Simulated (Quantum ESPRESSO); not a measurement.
Quantum ESPRESSO 7.5, DFT, PBE, plane waves, PseudoDojo 0.5 standard norm-conserving PBE (local tails restored to the Coulomb form): Pt(111) slab of 4 layers, 1x1, unrelaxed, 4 atoms. Basis and mesh were picked for this test and aren't claimed converged.

```json
{
 "cell": "2.77, 2.77, 15.80 Å; 90, 90, 60°",
 "task": "scf",
 "k mesh": "7×7×1",
 "ecutwfc": "84 Ry",
 "ecutrho": "336 Ry",
 "occupations": "smearing",
 "smearing": "mv",
 "degauss": "0.02 Ry",
 "conv_thr": "4e-09 Ry",
 "tprnfor": "true",
 "tstress": "false",
 "k-point pools (-nk)": "8",
 "diagonalization": "david (default)",
 "k-points computed": "8",
 "bands": "43",
 "electrons": "72",
 "G-vectors of the density": "74023",
 "FFT grid": "32×32×180",
 "symmetry_operations": "12"
}
```

Settings of this run: mixing_mode = TF, mixing_beta = 0.1, mixing_ndim = 8; 8 ranks.

```tsv
SCF iteration	band solver's avg # of iterations (first pass)	estimated scf accuracy (Ry)
1	5.6	0.43248480
2	1.0	0.31238638
3	1.9	0.05683505
4	1.8	0.04684908
5	2.0	0.00455129
6	2.5	0.02656565
7	2.1	0.00090519
8	1.1	0.00048250
9	2.0	0.00017823
10	1.0	0.00007295
11	1.8	0.00002858
12	1.9	0.00002441
13	1.0	0.00003001
14	1.0	0.00001711
15	2.0	0.00001003
16	1.1	0.00000904
17	2.0	0.00000349
18	1.2	0.00000198
19	2.0	0.00000103
20	1.5	0.00000049
21	1.4	0.00000040
22	1.2	0.00000033
23	2.0	0.00000024
24	1.0	0.00000020
25	1.9	0.00000010
26	1.2	0.00000009
27	2.1	0.00000005
28	2.1	0.00000002
29	2.2	7.0E-09
30	1.5	4.3E-09
31	2.0	2.0E-09
```

It converged after 31 SCF iterations.

Q: The cycle is slow. Which setting should be changed?

A: Several could match; the one computed here: mixing_beta = 0.7 (15 SCF iterations) or mixing_beta = 1 (15 SCF iterations) or mixing_mode = plain (16 SCF iterations) or mixing_mode = local-TF (17 SCF iterations), all else kept. The other changes of this size gave: mixing_beta = 0.4 (18); mixing_beta = 0.2 (23). With more settings changed, the fewest of all runs of this system: mixing_mode = local-TF, mixing_beta = 0.7 (10). The first change moves the result by: energy equal as printed, forces (largest component) 0.67 meV/Å. Counts are of single runs.
